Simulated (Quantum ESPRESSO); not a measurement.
Worked example: self-consistent single point of CdIn₃ (P6_3/mmc, 8 atoms in the cell) in Quantum ESPRESSO.

Level of theory: PBEsol, GBRV 1.5 ultrasoft (PBESOL) pseudopotentials (plane waves; Quantum ESPRESSO).

The change in words: lattice scaled by 0.98. Reference geometry:
```
CdIn3
1.0
    6.53558     0.00000     0.00000
   -3.26779     5.65998     0.00000
    0.00000     0.00000     5.54681
Cd In
2 6
Cartesian
  3.26779   1.88666   1.38670
  0.00000   3.77332   4.16011
  1.63692   0.94507   4.16011
  1.63087   4.71490   1.38670
  0.00000   1.89015   1.38670
  3.26779   3.76983   4.16011
  4.89866   0.94507   4.16011
 -1.63087   4.71490   1.38670
```

Reference input (self-consistent single point, DFT, PBEsol, plane waves, GBRV 1.5 ultrasoft (PBESOL) pseudopotentials): ecutwfc = 40 Ry; ecutrho = 200 Ry; occupations = smearing; smearing = fd; degauss = 0.0099958 Ry; potentials = {Cd: cd_pbesol_v1.uspp.F.UPF, In: in_pbesol_v1.4.uspp.F.UPF}; K_POINTS = automatic 3 3 4 0 0 0; conv_thr = 1e-10 Ry. This run's input differs from it in these lines:

```diff
@@ -10,4 +10,4 @@
   ibrav = 4,
-  celldm(1) = 12.350455929,
-  celldm(3) = 0.84870970153,
+  celldm(1) = 12.103445952,
+  celldm(3) = 0.84870979292,
   nat = 8,
```

Output, abridged:

```
     Self-consistent Calculation

     iteration #  1     ecut=    40.00 Ry     beta= 0.70

     negative rho (up, down):  3.494E-02 0.000E+00

     total energy              =   -1019.23385815 Ry
     estimated scf accuracy    <      19.59564507 Ry

     iteration #  2     ecut=    40.00 Ry     beta= 0.70

     negative rho (up, down):  4.115E-02 0.000E+00

     total energy              =   -1026.89048758 Ry
     estimated scf accuracy    <       6.97131485 Ry

     iteration #  3     ecut=    40.00 Ry     beta= 0.70

     negative rho (up, down):  4.130E-02 0.000E+00

     total energy              =   -1028.01245482 Ry
     estimated scf accuracy    <       0.23036255 Ry

   [... 7 blocks of this kind left out ...]

     iteration # 11     ecut=    40.00 Ry     beta= 0.70

     negative rho (up, down):  4.125E-02 0.000E+00

     total energy              =   -1028.05996723 Ry
     estimated scf accuracy    <          2.5E-10 Ry

     iteration # 12     ecut=    40.00 Ry     beta= 0.70

     negative rho (up, down):  4.125E-02 0.000E+00
     End of self-consistent calculation

     the Fermi energy is    10.8240 ev

!    total energy              =   -1028.05996723 Ry
     estimated scf accuracy    <          1.5E-13 Ry
     smearing contrib. (-TS)   =      -0.01836720 Ry
     internal energy E=F+TS    =   -1028.04160003 Ry

     convergence has been achieved in  12 iterations

     negative rho (up, down):  4.125E-02 0.000E+00

     Forces acting on atoms (cartesian axes, Ry/au):

     atom    1 type  1   force =     0.00000000    0.00000000   -0.00000000
     atom    2 type  1   force =     0.00000000    0.00000000    0.00000000
     atom    3 type  2   force =     0.00173700    0.00100285    0.00000000
     atom    4 type  2   force =    -0.00173700   -0.00100285   -0.00000000
     atom    5 type  2   force =     0.00000000    0.00200571   -0.00000000
   [... lines left out ...]
     Total force =     0.004913     Total SCF correction =     0.000001
   [... lines left out ...]

     negative rho (up, down):  4.125E-02 0.000E+00
          total   stress  (Ry/bohr**3)                   (kbar)     P=        1.15
   0.00005587  -0.00000000   0.00000000            8.22       -0.00        0.00
  -0.00000000   0.00005587   0.00000000           -0.00        8.22        0.00
   0.00000000   0.00000000  -0.00008824            0.00        0.00      -12.98

   JOB DONE.
```

The run converged in 12 iterations. Against the reference run the free energy falls by 2.5 meV/atom, the pressure goes from -2.49 to 0.12 GPa and the largest force goes from 0.044 to 0.052 eV/Å. The energy falls by much less than these pressures imply: with cutoffs fixed at 40 and 200 Ry the basis is incomplete and the stress carries an error, so the near-zero pressure doesn't show that this cell is at its equilibrium volume.

The starting cell comes from a database of computed structures (which also holds hypothetical and non-ambient phases and stackings), without a prior relaxation at this level. For this run, on top of that: lattice scaled by 0.98.

Cost on one core of a shared machine: roughly 60 s.
